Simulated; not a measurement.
# Unnamed-code run on MgSe (Fm-3m, 2 atoms in the cell): self-consistent single point

Method of the run: LDA (PW92), PAW files made with PBE (plane waves; the unnamed code).

This input was run:

Unnamed-code input:
```yaml
# MgSe
crystal:
  lattice:
    - [0.00000000, 2.74365000, 2.74365000]
    - [2.74365000, 0.00000000, 2.74365000]
    - [2.74365000, 2.74365000, 0.00000000]
  atoms:
    - { symbol: Mg, position: [0.00000000, 0.00000000, 0.00000000] }
    - { symbol: Se, position: [0.50000000, 0.50000000, 0.50000000] }
basis:
  ecutwfc: 30.9 Ry
kpoints:
  mp_grid: { grid: [8, 8, 8] }
hamiltonian:
  xc: lda
  pseudopotentials: { paw: { folder: ./paw }, kind: paw }
scf:
  occupations: { method: fermi_dirac, width: 0.0015 Ry }
output:
  forces: true
  eigenvalues: true
  stress: true
```

Log, with long lists cut:

```
WARN dft: RAYON_NUM_THREADS=1 ignored (pool sized by the plan → 1); use --threads N
Pseudopotentials: kind: paw
Pseudopotential: Mg, paw, valence charge 10
Pseudopotential: Se, paw, valence charge 16
Crystal: 2 atoms, lattice volume = 41.306 Å³
Basis set: ecut = 420.4159175005146 eV, 869 PW (Γ)
Bands: 17, of which v1, the nominal top of the filled ones, is band 13 counted from 1 (12 counted from 0)
Symmetry: 48 space group operations
Space group: Fm-3m (ITA 225), of the structure as read, at distance tolerance 3.5e-5 Å
k-points: 29 of 512
PAW frozen core: Mg, regenerated for the run's functional, and the local potential with it
PAW frozen core: Se, regenerated for the run's functional, and the local potential with it
Initial density: superposition of atomic densities (chi_scale 0.1, normalization cell, long waves kept (reshape's long-wave potential 0.00 eV rms))
Initial wavefunctions: pseudopotential atomic-orbital guess
Eigensolver: davidson
Functional: x = slater, c = lda
SCF iter   1: F=—  HF=-7287.569678 eV  |F-HF|=—  |Δ(HF+E_count)|=         —  Δρ=4.18e-2  dr2=4.28e-1  ethr=3.10e-3  ⟨swp⟩=6.0  Hψ=2467  notcnv=0
all-band conjugate gradients solve this SCF's bands
preconditioner: auto → none
SCF iter   2: F=—  HF=-7287.433593 eV  |F-HF|=—  |Δ(HF+E_count)|=   1.36e-1  Δρ=1.63e-2  dr2=6.17e-2  ethr=1.65e-3  ⟨swp⟩=2.4  Hψ=1037  notcnv=0
SCF iter   3: F=—  HF=-7287.429684 eV  |F-HF|=—  |Δ(HF+E_count)|=   3.91e-3  Δρ=4.10e-3  dr2=4.62e-3  ethr=2.37e-4  ⟨swp⟩=3.0  Hψ=989  notcnv=0
SCF iter   4: F=—  HF=-7287.429510 eV  |F-HF|=—  |Δ(HF+E_count)|=   1.75e-4  Δρ=5.27e-4  dr2=9.01e-5  ethr=1.78e-5  ⟨swp⟩=2.1  Hψ=990  notcnv=0
SCF iter   5: F=—  HF=-7287.429586 eV  |F-HF|=—  |Δ(HF+E_count)|=   7.60e-5  Δρ=1.35e-4  dr2=2.54e-6  ethr=3.46e-7  ⟨swp⟩=2.0  Hψ=870  notcnv=0
SCF iter   6: F=—  HF=-7287.429592 eV  |F-HF|=—  |Δ(HF+E_count)|=   6.06e-6  Δρ=1.96e-5  dr2=1.17e-7  ethr=9.77e-9  ⟨swp⟩=2.0  Hψ=870  notcnv=0
SCF iter   7: F=-7287.429592 eV  HF=-7287.429592 eV  |F-HF|=2.09e-10  |Δ(HF+E_count)|=   8.97e-8  Δρ=1.49e-6  dr2=6.27e-10  ethr=3.85e-10  ⟨swp⟩=4.9  Hψ=2218  notcnv=0
SCF 1 converged in 7 iterations: F = -7287.429592 eV  dr2 = 6.27e-10
SCF converged after 7 iterations
Free energy (F): -7287.429592 eV
Harris-Foulkes:  -7287.429592 eV  (|F-HF|=2.09e-10)
Internal energy: -7287.429592 eV  (E = F + TS)
E sigma→0 (E₀):  -7287.429592 eV
Fermi energy:    7.797468 eV
--- Per-component energies (eV) ---
  E_band       = -720.877185
  E_kinetic    = 183.577567
  E_local      = -4177.810886  (includes V_loc(G=0)·N_el)
  E_nonlocal   = -155.232433
  E_hartree    = 1897.535763
  E_xc         = -112.329186
  E_vxc        = -126.382916  (∫ρ·V_xc dr)
  E_paw        = -2326.388439  (= ΣΔE_a)
  E_vpaw       = -240.099901  (= ΣTr[D̂ρ^β])
  E_aug_tail   = -0.000529  (compensation charges beyond the density's cutoff)
  E_ewald      = -2599.149289
  E_core_change = 2.367839  (= ΣΔE_core)
  E_smearing   = -0.000000  (= −TS)
  E_closure    = 0.000000  (closes the sum)
  Σ components = -7287.429592   (vs F -7287.429592, Δ=0.00e0)
--- Forces (eV/Å), atoms counted from 1 ---
  atom   1  Mg    -0.00000000     0.00000000     0.00000000
  atom   2  Se    -0.00000000    -0.00000000     0.00000000
  max |Σ_I F_I| component: 3.19e-30 eV/Å
--- Stress (GPa, compression-positive) ---
       -3.264558      -0.000000      -0.000000
        0.000000      -3.264558       0.000000
       -0.000000       0.000000      -3.264558
  P = ⅓ Tr σ = -3.2646 GPa (-32.646 kbar)
  The stress holds the Pulay correction. Without it, at fixed plane waves, as pw.x and ABINIT print it: P = -3.2779 GPa
--- Band table (eV; the first three rows and the last of 29) ---
  k-point 0: bands = ["-67.6599", "-39.3936", "-39.3936", "-39.3876", "-39.3876", "-39.3876", "-35.0846", "-35.0846", "-35.0846", "-5.9055", "6.9806", "6.9806", "6.9806", "9.2301", "14.3706", "14.3706", "14.3706"]
  k-point 1: bands = ["-67.6599", "-39.3937", "-39.3937", "-39.3876", "-39.3876", "-39.3876", "-35.0851", "-35.0846", "-35.0846", "-5.7774", "5.7418", "6.8846", "6.8846", "10.2373", "14.0230", "14.5768", "14.5768"]
  k-point 2: bands = ["-67.6599", "-39.3937", "-39.3937", "-39.3875", "-39.3875", "-39.3875", "-35.0862", "-35.0846", "-35.0846", "-5.4354", "3.9818", "6.6764", "6.6764", "10.8883", "13.9515", "13.9515", "14.5321"]
  k-point 28: bands = ["-67.6597", "-39.3937", "-39.3936", "-39.3874", "-39.3874", "-39.3870", "-35.0867", "-35.0867", "-35.0856", "-4.5023", "3.7412", "3.7412", "4.4583", "11.3328", "13.7596", "14.4665", "14.4665"]
```

The run converged in 7 iterations.

The starting cell has typed, rounded lattice constants, without a prior relaxation at this level. Its lattice was rescaled by up to half a per cent. With a pressure of about -3 GPa the cell is away from its equilibrium volume at this level. The unnamed code's pressure includes its estimate of the finite-basis (Pulay) stress.
